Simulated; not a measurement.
**Response to strain in Ge**

The reference is Ge in the diamond structure (space group Fd-3m, No. 227; a = 5.6762 Å). Axes: x, y, z lie along the cube axes.

Strains are applied to the cell and any free atomic positions relax; under biaxial strain the out-of-plane vector relaxes too; under stress the whole cell relaxes.

Levels (PAW): PBEsol (420 eV, spin-orbit coupling left out); r2SCAN (500 eV, no spin-orbit coupling).

Band gaps by level, all at the geometries relaxed with PBEsol:

| case | PBEsol | r2SCAN |
|---|---|---|
| base | zero | 0.35 eV |
| biaxial strain +4.80 %, plane normal [001], relaxed out of plane | zero | zero |
| biaxial strain +1.48 %, plane normal [111], relaxed out of plane | zero | zero |
| uniaxial strain ε_xx = −4.19 % | zero | 0.22 eV |
| uniaxial strain ε_zz = +2.75 % | zero | zero |
| uniaxial stress, 2 GPa compression along z | at most 0.05 eV | 0.28 eV |

Single points use the geometry relaxed with PBEsol. Stability under load was not tested beyond the relaxation. Gaps under 0.05 eV, about the width of the smearing, are given as zero. They are read on a 14 × 14 × 14 k-mesh, and bands can still cross between its points: with PBEsol the conduction and valence bands of unstrained Ge are inverted at Γ, so the small value under stress doesn't show that a gap opens. The zero or small gap of Ge can change with the level of theory.
